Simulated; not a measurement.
Start of a relaxation of (BeTe)3/(MgS)11 zinc blende (001) superlattice on Si (MgS held in this type, which need not be the stable form):

```yaml
crystal:
  lattice:
    - [3.86904, 0.00000, 0.00000]
    - [0.00000, 3.86904, 0.00000]
    - [0.00000, 0.00000, 40.90517]
  atoms:
    - { symbol: Be, position: [0.00000, 0.00000, 0.00000] }
    - { symbol: Te, position: [0.50000, 0.00000, 0.03539] }
    - { symbol: Be, position: [0.50000, 0.50000, 0.07078] }
    - { symbol: Te, position: [0.00000, 0.50000, 0.10616] }
    - { symbol: Be, position: [0.00000, 0.00000, 0.14155] }
    - { symbol: Te, position: [0.50000, 0.00000, 0.17694] }
    - { symbol: Mg, position: [0.50000, 0.50000, 0.21253] }
    - { symbol: S, position: [0.00000, 0.50000, 0.24834] }
    - { symbol: Mg, position: [0.00000, 0.00000, 0.28414] }
    - { symbol: S, position: [0.50000, 0.00000, 0.31995] }
    - { symbol: Mg, position: [0.50000, 0.50000, 0.35575] }
    - { symbol: S, position: [0.00000, 0.50000, 0.39155] }
    - { symbol: Mg, position: [0.00000, 0.00000, 0.42736] }
    - { symbol: S, position: [0.50000, 0.00000, 0.46316] }
    - { symbol: Mg, position: [0.50000, 0.50000, 0.49896] }
    - { symbol: S, position: [0.00000, 0.50000, 0.53476] }
    - { symbol: Mg, position: [0.00000, 0.00000, 0.57057] }
    - { symbol: S, position: [0.50000, 0.00000, 0.60637] }
    - { symbol: Mg, position: [0.50000, 0.50000, 0.64217] }
    - { symbol: S, position: [0.00000, 0.50000, 0.67798] }
    - { symbol: Mg, position: [0.00000, 0.00000, 0.71378] }
    - { symbol: S, position: [0.50000, 0.00000, 0.74958] }
    - { symbol: Mg, position: [0.50000, 0.50000, 0.78539] }
    - { symbol: S, position: [0.00000, 0.50000, 0.82119] }
    - { symbol: Mg, position: [0.00000, 0.00000, 0.85699] }
    - { symbol: S, position: [0.50000, 0.00000, 0.89280] }
    - { symbol: Mg, position: [0.50000, 0.50000, 0.92860] }
    - { symbol: S, position: [0.00000, 0.50000, 0.96440] }
```

The numbers are results of PBE (plane waves to 420 eV, PAW), not measurements. No spin–orbit coupling. Its k-point mesh 6×6×1, Fermi–Dirac width 0.01 eV.

Held fixed: cell quantities a, b, angles; free forces relaxed under 0.02 eV/Å.

Problem. What does it relax into, and how much energy is released?

Solution. The energy falls by 1.133 eV, and the end has space group Pmm2, which the start had and the run cannot lower.

```yaml
crystal:
  lattice:
    - [3.86904, 0.00000, 0.00000]
    - [0.00000, 3.86904, 0.00000]
    - [0.00000, 0.00000, 41.70639]
  atoms:
    - { symbol: Be, position: [0.00000, 0.00000, 0.99362] }
    - { symbol: Te, position: [0.50000, 0.00000, 0.02871] }
    - { symbol: Be, position: [0.50000, 0.50000, 0.06336] }
    - { symbol: Te, position: [0.00000, 0.50000, 0.09815] }
    - { symbol: Be, position: [0.00000, 0.00000, 0.13303] }
    - { symbol: Te, position: [0.50000, 0.00000, 0.16733] }
    - { symbol: Mg, position: [0.50000, 0.50000, 0.21370] }
    - { symbol: S, position: [0.00000, 0.50000, 0.24968] }
    - { symbol: Mg, position: [0.00000, 0.00000, 0.28567] }
    - { symbol: S, position: [0.50000, 0.00000, 0.32149] }
    - { symbol: Mg, position: [0.50000, 0.50000, 0.35742] }
    - { symbol: S, position: [0.00000, 0.50000, 0.39325] }
    - { symbol: Mg, position: [0.00000, 0.00000, 0.42918] }
    - { symbol: S, position: [0.50000, 0.00000, 0.46500] }
    - { symbol: Mg, position: [0.50000, 0.50000, 0.50093] }
    - { symbol: S, position: [0.00000, 0.50000, 0.53675] }
    - { symbol: Mg, position: [0.00000, 0.00000, 0.57268] }
    - { symbol: S, position: [0.50000, 0.00000, 0.60851] }
    - { symbol: Mg, position: [0.50000, 0.50000, 0.64443] }
    - { symbol: S, position: [0.00000, 0.50000, 0.68026] }
    - { symbol: Mg, position: [0.00000, 0.00000, 0.71618] }
    - { symbol: S, position: [0.50000, 0.00000, 0.75201] }
    - { symbol: Mg, position: [0.50000, 0.50000, 0.78793] }
    - { symbol: S, position: [0.00000, 0.50000, 0.82376] }
    - { symbol: Mg, position: [0.00000, 0.00000, 0.85969] }
    - { symbol: S, position: [0.50000, 0.00000, 0.89552] }
    - { symbol: Mg, position: [0.50000, 0.50000, 0.93140] }
    - { symbol: S, position: [0.00000, 0.50000, 0.96752] }
```
